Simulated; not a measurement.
Bond-angle distributions (per cent of the angles at each element, bins of 10°) of a relaxed model of amorphous Si₂₄O₄₈Pt at 2.47 g/cm³. Computed with PBE, scalar-relativistic without spin-orbit coupling (plane waves to 420 eV, PAW).

The cell was made by melting and quenching with the CHGNet potential and then relaxed with DFT. O atoms were pushed apart under 1.9 Å during the dynamics, to hinder bonds among them. The hot cell started wider than the set density and was brought back towards it in steps. It is the lowest in DFT energy of 2 quenches. It is a model cell: composition and starting density were chosen by hand, and all elements were melted together. No dispersion term was used. Its density started from a set value of 2.47 and ended at 2.47 g/cm³. The quench (nominally 400 K/ps over its main leg) was far faster than any real one, so the model tends to hold more defects than a real film. A cell of this size samples the disorder only roughly. The volume was held where the preparation left it, at a PBE pressure of -1.8 GPa (tension). Stress components on the final sampling reach 2.7 GPa.

Cut-offs for bonds: Si-Si 2.60 Å, Si-O 1.92 Å, Si-Pt 2.72 Å, O-O 1.58 Å, O-Pt 2.42 Å, Pt-Pt 2.99 Å. Two cations that share two anions don't count as bonded, nor two that share one unless they lie closer than Si-Si 2.38 Å, Si-Pt 2.64 Å, Pt-Pt 2.91 Å.

```json
[
 {"angle (°)": "50-60", "at Si": "0", "at O": "0"},
 {"angle (°)": "60-70", "at Si": "1", "at O": "2"},
 {"angle (°)": "70-80", "at Si": "0", "at O": "0"},
 {"angle (°)": "80-90", "at Si": "1", "at O": "2"},
 {"angle (°)": "90-100", "at Si": "2", "at O": "2"},
 {"angle (°)": "100-110", "at Si": "53", "at O": "2"},
 {"angle (°)": "110-120", "at Si": "40", "at O": "2"},
 {"angle (°)": "120-130", "at Si": "3", "at O": "16"},
 {"angle (°)": "130-140", "at Si": "0", "at O": "24"},
 {"angle (°)": "140-150", "at Si": "0", "at O": "14"},
 {"angle (°)": "150-160", "at Si": "0", "at O": "12"},
 {"angle (°)": "160-170", "at Si": "0", "at O": "20"},
 {"angle (°)": "170-180", "at Si": "0", "at O": "4"}
]
```

They go with these counts of neighbours within the cut-offs, cation contacts included: Si mean 4.0, most often 4; O mean 2.0, most often 2.
